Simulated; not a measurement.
**Li interstitial in zinc-blende AlP**

Calculation: PBE, PAW (plane waves to 420 eV). A 2×2×2 supercell of 64 sites was used; the energies come from a 2×2×2 shifted sampling of its zone. Site at the start: void with 4Al nearest. Energies of charged states are corrected for periodic images (point charge plus alignment at distant sites). Dielectric constants: PBE linear response of the host. Host gap at this level: 1.63 eV. Finite-size and sampling errors can reach tenths of an eV here. Levels are measured in PBE's own, too narrow, gap. Spin–orbit coupling is left out. Each state is the lowest found from its start.

Formation energies E_f are given with the Fermi level at the valence-band maximum. Chemical conditions: Al-rich (Δμ(Li) = -0.37 eV, bounded by LiAl (Fd-3m); only phases computed here count, gases as isolated molecules at 0 K). Reference phases: Li: bcc Li.

The name describes the start; the neighbours show where the added atom ended.

```csv
charge,moment (μB),largest move off a lattice site (Å),neighbours of the added atom at the end (Å),image correction with alignment (eV),"E_f, Al-rich (eV)"
+1,not spin-polarised,0.15,"Al 2.54, Al 2.54, Al 2.54, Al 2.54",0.22,-0.55
0*,1.0,0.16,"Al 2.54, Al 2.54, Al 2.54, Al 2.54",–,–
```

* At this level the carrier isn't localised at the defect: at charge 0 electrons occupy the conduction band. Such a state is shallow or no state of the defect, and this cell gives it no level.

Not the lowest form: the same atoms on another site or from another start ended lower, by 0.38 eV at charge +1. The formation energy above is that of this configuration alone.
